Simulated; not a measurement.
A structure of Al-slab on Ti-slab (a run towards one local minimum of the spacing) (facing atoms over hollows or bridges; layers strained to one cell) off equilibrium:

```xyz
8
Lattice="2.8792 0.0000 0.0000 -1.4396 2.4935 0.0000 0.0000 0.0000 34.1130" Properties=species:S:1:pos:R:3 pbc="T T T"
Ti     0.0000     1.6623     9.0000
Ti     1.4396     0.8312    11.3000
Ti     0.0000     1.6623    13.6000
Ti     1.4396     0.8312    15.9000
Al     0.0000     1.6623    18.1500
Al     1.4396     0.8312    20.4709
Al     0.0000     0.0000    22.7919
Al     0.0000     1.6623    25.1128
```

Computed with PBE+D3(BJ) (plane waves to 420 eV, PAW). No spin–orbit coupling; the runs are not spin-polarised. Its k-point mesh 18×18×1, Fermi–Dirac width 0.05 eV. A dipole correction is on.

Problem. What forces act on the atoms (eV/Å, in the order given)?

Solution. 
| atom | Fx | Fy | Fz |
|---|---|---|---|
| Ti1 | 0.000 | 0.000 | 0.433 |
| Ti2 | 0.000 | 0.000 | -0.520 |
| Ti3 | 0.000 | 0.000 | 0.174 |
| Ti4 | 0.000 | 0.000 | 0.008 |
| Al5 | 0.000 | 0.000 | 0.185 |
| Al6 | 0.000 | 0.000 | -0.136 |
| Al7 | 0.000 | 0.000 | -0.122 |
| Al8 | 0.000 | 0.000 | -0.021 |
